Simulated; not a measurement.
# Response to strain in TiO2

Base system: TiO2 in the rutile structure (space group P4_2/mnm, No. 136).

```yaml
crystal:
  lattice:
    - [4.59120, 0.00000, 0.00000]
    - [0.00000, 4.59120, 0.00000]
    - [0.00000, 0.00000, 2.93905]
  atoms:
    - { symbol: Ti, position: [0.00000, 0.00000, 0.00000] }
    - { symbol: Ti, position: [0.50000, 0.50000, 0.50000] }
    - { symbol: O, position: [0.30444, 0.30444, 0.00000] }
    - { symbol: O, position: [0.80444, 0.19556, 0.50000] }
    - { symbol: O, position: [0.19556, 0.80444, 0.50000] }
    - { symbol: O, position: [0.69556, 0.69556, 0.00000] }
```

Cartesian axes are those of the cell as printed.

Strains are applied to the cell and any free atomic positions relax; under biaxial strain the out-of-plane vector relaxes too.

Method: DFT with PBEsol, PAW potentials and a 420 eV plane-wave cutoff, no SOC.

Candidates:
(a) biaxial strain +0.60 %, plane normal [001], relaxed out of plane
(b) biaxial strain +2.40 %, plane normal [001], relaxed out of plane
(c) biaxial strain +1.20 %, plane normal [001], relaxed out of plane
(d) biaxial strain +3.00 %, plane normal [001], relaxed out of plane

Question: Order them by out-of-plane strain, highest first.

Answer: (a) biaxial strain +0.60 %, plane normal [001], relaxed out of plane (-0.38 %), (c) biaxial strain +1.20 %, plane normal [001], relaxed out of plane (-0.74 %), (b) biaxial strain +2.40 %, plane normal [001], relaxed out of plane (-1.38 %), (d) biaxial strain +3.00 %, plane normal [001], relaxed out of plane (-1.68 %)

Whether these cells are dynamically stable was not tested. All final runs are without spin polarisation.
